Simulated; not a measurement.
**By hand: reaction energy**

We look at the reaction energy. Reaction: HfO2 (P2₁/c) + ZrCl4 (gas) → ZrO2 (P2₁/c) + HfCl4 (gas). The sign is products less reactants.

ZrO2 (P2₁/c), 12 atoms in the cell. Conventional cell: a = 5.1896 Å, b = 5.2421 Å, c = 5.3782 Å, α = γ = 90.00°, β = 99.68°.

HfO2 (P2₁/c), 12 atoms in the cell. Conventional cell: a = 5.161 Å, b = 5.212 Å, c = 5.352 Å, α = γ = 90.00°, β = 99.65°.

Setting: static, neutral cells (PAW) whose structures rest at the PBE level. The program runs with its default PAW set. A dispersion term (D3(BJ), or D4 for r2SCAN) was computed beside these levels and is taken off wherever the name lacks it. The runs are scalar-relativistic, without spin-orbit coupling.

Total energies of the cells in eV, at zero smearing width. They compare only within one column; the weights balance every element.

```json
[
 {"cell": "ZrO2 (P2₁/c)", "atoms": "12", "weight": "+1", "PBE": "-21296.13584"},
 {"cell": "HfO2 (P2₁/c)", "atoms": "12", "weight": "−1", "PBE": "-67446.72016"},
 {"cell": "HfCl4 (gas)", "atoms": "5", "weight": "+4", "PBE": "-20048.19935"},
 {"cell": "ZrCl4 (gas)", "atoms": "5", "weight": "−4", "PBE": "-8510.62706"}
]
```

PBE: (-21296.13584) − (-67446.72016) + 4 × (-20048.19935) − 4 × (-8510.62706) = 0.295 eV; dividing by 4 gives 0.07 eV.

What follows from the PBE value: Per mole of the reaction as written, 0.074 eV × 96.485 = 7.1 kJ.
